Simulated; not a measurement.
# Worked sum: formation energy of MoGe2 (I4/mmm) from the elements

We look at the formation energy of MoGe2 (I4/mmm) from the elements. Reaction: 2 Ge (diamond) + Mo (bcc) → MoGe2 (I4/mmm). The sign is products less reactants. The value is per atom of the solid.

MoGe2 (I4/mmm), 3 atoms in the cell; this is a cell whose start was taken from, or built on, an entry of a structure database, and that this text hasn't matched to a measured one; spin state with PBE: run without spin. Conventional cell: a = b = 3.336 Å, c = 8.290 Å, α = β = γ = 90.00°.

Setting: static, neutral cells (PAW) whose structures rest at the PBE level. The program runs with its default PAW set. Other levels take these structures. The lattices are those relaxed with PBE, so at other levels the solids can be strained. A dispersion term (D3(BJ), or D4 for r2SCAN) was computed beside these levels and is taken off wherever the name lacks it.

Total energies of the cells in eV, at zero smearing width. They compare only within one column; the weights balance every element.

| cell | atoms | weight | r2SCAN |
|---|---|---|---|
| MoGe2 (I4/mmm) | 3 | +1 | -13573.68796 |
| Ge (diamond) | 2 | −1 | -8605.79234 |
| Mo (bcc) | 1 | −1 | -4967.59646 |

r2SCAN: (-13573.68796) − (-8605.79234) − (-4967.59646) = -0.299 eV; dividing by 3 atoms gives -0.10 eV/atom.

What follows from the r2SCAN value: A formula unit of MoGe2 has 3 atoms, so it forms with -0.0997 × 3 = -0.299 eV, or -28.8 kJ/mol at 96.485 kJ/mol per eV.
